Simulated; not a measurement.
```yaml
crystal:
  lattice:
    - [-0.00179, 5.97589, 5.96250]
    - [5.97589, -0.00179, 5.96250]
    - [5.97410, 5.97410, 0.00000]
  atoms:
    - { symbol: Ga, position: [0.99962, 0.00041, 0.99998] }
    - { symbol: In, position: [0.99992, 0.00054, 0.49977] }
    - { symbol: In, position: [0.99930, 0.49930, 0.00070] }
    - { symbol: In, position: [0.99930, 0.49930, 0.50070] }
    - { symbol: Ga, position: [0.49989, 0.99989, 0.00011] }
    - { symbol: Ga, position: [0.49989, 0.99989, 0.50011] }
    - { symbol: In, position: [0.50054, 0.49992, 0.99977] }
    - { symbol: Ga, position: [0.50041, 0.49962, 0.49998] }
    - { symbol: As, position: [0.13457, 0.11521, 0.11535] }
    - { symbol: As, position: [0.13457, 0.11521, 0.63487] }
    - { symbol: As, position: [0.11957, 0.64076, 0.11984] }
    - { symbol: As, position: [0.14076, 0.61957, 0.61984] }
    - { symbol: As, position: [0.62947, 0.11180, 0.12937] }
    - { symbol: As, position: [0.61180, 0.12947, 0.62937] }
    - { symbol: As, position: [0.61521, 0.63457, 0.13487] }
    - { symbol: As, position: [0.61521, 0.63457, 0.61535] }
```

The mixing enthalpy is taken against the end members in the zinc blende type, relaxed in the same cell and mesh.

Calculation: PBE (plane waves to 420 eV, PAW). Scalar-relativistic, without spin–orbit coupling; PBE gaps are too small against experiment. Its k-point mesh 4×4×4, Fermi–Dirac width 0.01 eV.

Q: Give the composition and order of this alloy cell, and its volume, bond lengths, mixing enthalpy and gap.

A: A 16-atom cell of (Ga,In)As started in the zinc blende structure, site fractions Ga 0.500, In 0.500, short-range order -0.17 in the first shell of the mixed sites (0 is random, a negative value favours unlike neighbours), space group Ima2 at the end, an ordered arrangement that its symmetry holds.
- volume per atom: 26.62 Å³
- As–Ga bonds: 2.529 Å on average, from 2.480 to 2.557 (16)
- As–In bonds: 2.646 Å on average, from 2.628 to 2.677 (16)
- mixing enthalpy per site of the mixed sublattice: 49 meV
- departure of the mean lattice parameter from Vegard's line: under 0.15 %, inside the noise of the relaxations
- PBE gap over the mesh and listed points off it: closed or nearly so
